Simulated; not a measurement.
Consider interstitial Ag in rock-salt MgO, charge state +1. The step: several atoms move together, Ag the farthest; the atom moves 2.09 Å along (0.00, 0.00, 0.49) of the unit cell; the moving atom starts with neighbours Mg at 2.29, 3 Mg at 2.31; 3 O at 2.11, O at 2.14 Å and ends with Mg at 2.29, 3 Mg at 2.31; 3 O at 2.11, O at 2.14 Å. DFT values are from the program (plane-wave PAW, 420 eV unless said) in a cell of 64 host sites, spin-restricted, static, with no finite-size correction. The charge state is imposed; whether it is stable for some Fermi level was not computed. Sites that were not tried may lie lower. For the PBE band: the saddle point's order was not checked, and it lies on a symmetry element of the cell, where a band can be held.

| Level | Forward barrier (eV) | Cost of the band or of the saddle's single point |
|---|---|---|
| CHGNet universal potential (has no charge state), its own band | 0.37 | - |
| PBE, the Γ point alone, band relaxed | 0.37 | roughly 6 core-minutes |
| PBE, a 2×2×2 k-point mesh shifted by half a step, same geometries | 0.40 | roughly 110 core-seconds |
| r2SCAN at 500 eV, the Γ point alone, same geometries | … | very roughly 40 core-seconds |

**Question.** What belongs in the gaps?

**Answer.** 
- r2SCAN at 500 eV, the Γ point alone, same geometries, Forward barrier (eV): 0.38

The program is a quantum-chemistry and plane-wave code.
